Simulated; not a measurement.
A structure of LiTaO3 (LiNbO3 type start, 20-atom cell) (held in this type by symmetry, stable or not) off equilibrium:

```xyz
20
Lattice="2.5670 -4.4461 0.0000 2.5670 1.4820 4.6054 -5.1340 -2.9641 4.6054" Properties=species:S:1:pos:R:3 pbc="T T T"
Li    -2.5670    -1.4821     5.3340
Li     2.5670    -1.4820     5.3340
Li     0.0000     0.0000     3.0313
Li     0.0000    -2.9641     7.6367
Ta     0.0000     0.0000     0.0138
Ta     0.0000    -2.9641     4.6192
Ta    -2.5670    -1.4821     2.3165
Ta     2.5670    -1.4820     2.3165
O     -0.6366    -4.4892     3.7419
O      1.9304    -0.0430     3.7419
O     -1.0025    -1.6503     3.7419
O     -1.0025    -4.6143     8.3473
O     -3.4949    -2.7529     3.7419
O      1.6390    -2.7529     3.7419
O      0.9279    -4.2349     6.0446
O      0.9279    -1.2708     1.4392
O      0.6366    -1.5251     6.0446
O     -1.9304    -5.9712     6.0446
O      1.0025    -4.6143     1.4392
O     -1.5645    -3.1323     6.0446
```

Calculation: PBE (plane waves to 420 eV, PAW). No spin–orbit coupling; the runs are not spin-polarised. Its k-point mesh 4×4×3, Fermi–Dirac width 0.01 eV.

**Question.** What forces act on the atoms (eV/Å, in the order given), and what is the pressure?

**Answer.** 
| atom | Fx | Fy | Fz |
|---|---|---|---|
| Li1 | 0.000 | 0.000 | 0.015 |
| Li2 | 0.000 | 0.000 | 0.015 |
| Li3 | 0.000 | 0.000 | 0.015 |
| Li4 | 0.000 | 0.000 | 0.015 |
| Ta5 | 0.000 | 0.000 | 1.053 |
| Ta6 | 0.000 | 0.000 | 1.053 |
| Ta7 | 0.000 | 0.000 | 1.053 |
| Ta8 | 0.000 | 0.000 | 1.053 |
| O9 | -0.311 | -0.548 | -0.356 |
| O10 | -0.311 | -0.548 | -0.356 |
| O11 | -0.319 | 0.544 | -0.356 |
| O12 | -0.319 | 0.544 | -0.356 |
| O13 | 0.630 | 0.005 | -0.356 |
| O14 | 0.630 | 0.005 | -0.356 |
| O15 | -0.630 | 0.005 | -0.356 |
| O16 | -0.630 | 0.005 | -0.356 |
| O17 | 0.311 | -0.548 | -0.356 |
| O18 | 0.311 | -0.548 | -0.356 |
| O19 | 0.320 | 0.543 | -0.356 |
| O20 | 0.320 | 0.543 | -0.356 |

Pressure: 7.92 GPa.
